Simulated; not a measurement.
Results of G0W0@PBEsol (hard PAW, contour deformation, complete-basis limit) for Li₃P (P6₃/mmc, No. 194, 8 atoms in the cell; start COD 1010290).

Run with largest k mesh 6×6×2 (not extrapolated in the mesh).

Cell (measured lattice):

```cif
data_Li6P2
_chemical_formula_sum 'P2 Li6'
_space_group_name_H-M_alt 'P63/mmc'
_space_group_IT_number 194
_space_group_name_Hall '-P 6c 2c'
_cell_length_a 4.26400
_cell_length_b 4.26400
_cell_length_c 7.57900
_cell_angle_alpha 90.000
_cell_angle_beta 90.000
_cell_angle_gamma 120.000
loop_
_atom_site_label
_atom_site_type_symbol
_atom_site_symmetry_multiplicity
_atom_site_Wyckoff_symbol
_atom_site_fract_x
_atom_site_fract_y
_atom_site_fract_z
_atom_site_occupancy
P1 P 2 c 0.33333 0.66667 0.25000 1
Li1 Li 2 b 0.00000 0.00000 0.25000 1
Li2 Li 4 f 0.66667 0.33333 0.08300 1
```

Task: Predict the band gap.

Result: 
band gap: 1.63 eV (indirect)

Note: cell and atoms aren't relaxed at this level; the gap holds a correction of +0.17 eV to the complete basis.

Static lattice: no zero-point or thermal effects.

It cost very roughly 70 core-minutes of CPU time.
